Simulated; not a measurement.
# Pressure series in CdBr2

Base system: CdBr2 (space group P6_3mc, No. 186; layered, stacked along the Cartesian z axis).

```
CELL_PARAMETERS angstrom
      3.98029     0.00000     0.00000
     -1.99015     3.44703     0.00000
      0.00000     0.00000    12.56749
ATOMIC_POSITIONS crystal
  Cd 0.66667 0.33333 0.87499
  Cd 0.33333 0.66667 0.37499
  Br 0.00000 0.00000 0.75034
  Br 0.00000 0.00000 0.25034
  Br 0.33333 0.66667 0.99967
  Br 0.66667 0.33333 0.49967
```

Cell and atoms are relaxed at each pressure.

All numbers come from r2SCAN+rVV10 (PAW; 500 eV plane waves; no spin-orbit coupling).

| variant | smallest direct gap | band gap | shortest interatomic distance |
|---|---|---|---|
| base | 3.45 eV | 3.45 eV | 2.781 Å |
| pressure 1.8 GPa | 3.48 eV | 3.47 eV | 2.758 Å |
| pressure 4.2 GPa | 3.55 eV | 3.51 eV | 2.732 Å |
| pressure 9 GPa | (withheld) | (withheld) | (withheld) |
| pressure 18 GPa | 3.76 eV | 3.63 eV | 2.635 Å |
| pressure 30 GPa | 3.51 eV | 3.29 eV | 2.585 Å |
| pressure 45 GPa | 3.20 eV | 2.83 eV | 2.541 Å |
| pressure 60 GPa | 2.90 eV | 2.39 eV | 2.509 Å |

Problem. Some entries are withheld; estimate them.

Solution. 
- pressure 9 GPa, smallest direct gap: 3.68 eV
- pressure 9 GPa, band gap: 3.64 eV
- pressure 9 GPa, shortest interatomic distance: 2.690 Å

Load acts through the strain it causes; cell and atoms are relaxed under it. Whether these cells are dynamically stable was not tested. No other phases were tried under pressure.
